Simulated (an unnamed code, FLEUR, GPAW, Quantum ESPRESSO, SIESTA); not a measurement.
# Code comparison for ScSi2Cu2 (I4/mmm, 5 atoms in the cell)

Self-consistent single point.

```yaml
crystal:
  lattice:
    - [-1.90284, 1.90284, 5.01380]
    - [1.90284, -1.90284, 5.01380]
    - [1.90284, 1.90284, -5.01380]
  atoms:
    - { symbol: Sc, position: [0.00000, 0.00000, 0.00000] }
    - { symbol: Si, position: [0.61353, 0.61353, 0.00000] }
    - { symbol: Si, position: [0.38647, 0.38647, 0.00000] }
    - { symbol: Cu, position: [0.25000, 0.75000, 0.50000] }
    - { symbol: Cu, position: [0.75000, 0.25000, 0.50000] }
```

All programs got the same cell, k-point mesh and kind of occupations (in the unnamed code's words: kpoints.mp_grid.grid = 9 9 9; scf.occupations.method = fermi_dirac; scf.occupations.width = 0.01 Ry); potentials, basis and cutoffs are each program's usual ones.

```csv
code,model,pressure (GPa),largest force (eV/Å),k-points,cutoff
SIESTA,"LDA PW92, numerical atomic orbitals DZP, PseudoDojo LDA standard norm-conserving potentials (rewritten from UPF to PSML)",-6.80,0.129,365,grid 350 Ry
FLEUR,"LDA (Perdew-Zunger), all-electron FLAPW (FLEUR), scalar-relativistic valence",–,0.213,75,Kmax 4 1/bohr
GPAW,"LDA (Perdew-Wang 92), GPAW PAW datasets LDA (gpaw-data 1.0.1)",-5.88,0.144,75,800 eV
unnamed code,"LDA (PW92), PAW files made with PBE",-6.30,0.200,75,30.9 Ry
Quantum ESPRESSO,"LDA (PZ), GBRV 1.5 ultrasoft (LDA) pseudopotentials",-6.55,0.178,75,50 Ry
```

A dash marks a value that a program does not give, or that is left out as unsure.

The spread over the programs that give each value: pressure within 0.92 GPa; largest force within 0.084 eV/Å.

The starting cell comes from a database of computed structures (which also holds hypothetical and non-ambient phases and stackings), without a prior relaxation at this level. Its lattice was rescaled by a random factor within 2.5 % of one. On the unnamed code's run: Spin polarisation is off. In the base run, with a pressure of about -6 GPa the cell is away from its equilibrium volume at this level.

Problem. Why do the programs differ, and what cannot be compared?

Solution. Differences of this kind can come from the potentials, where these differ, and from what each basis and cutoff leave unconverged. The valence holds different numbers of electrons (SIESTA 57, FLEUR 41, GPAW 41, the unnamed code 57, Quantum ESPRESSO 57). The zero of total energies and Fermi levels follows the potentials and each program's conventions, so they are not compared here. SIESTA uses small atom-centred bases, whose incompleteness enters pressures, forces and empty levels differently from a plane-wave cutoff. FLEUR treats all electrons, but the usual bases taken here (sphere radii, linearisation, local orbitals, empty states) were not tested for convergence, so the values are no reference for the others. The unnamed code's pressure is given at a fixed set of plane waves, as the other plane-wave codes print theirs; with its correction for the finite basis it is -6.25 GPa. The smearing widths are practically the same in all programs, so they do not explain the differences. The same LDA comes in different parametrisations, which differ slightly. The programs reduce the same mesh by symmetry to different extents, which changes the work and not the result.

Left out of this page: ABINIT (stopped by limits of time or memory).

Keys are those of the unnamed code.
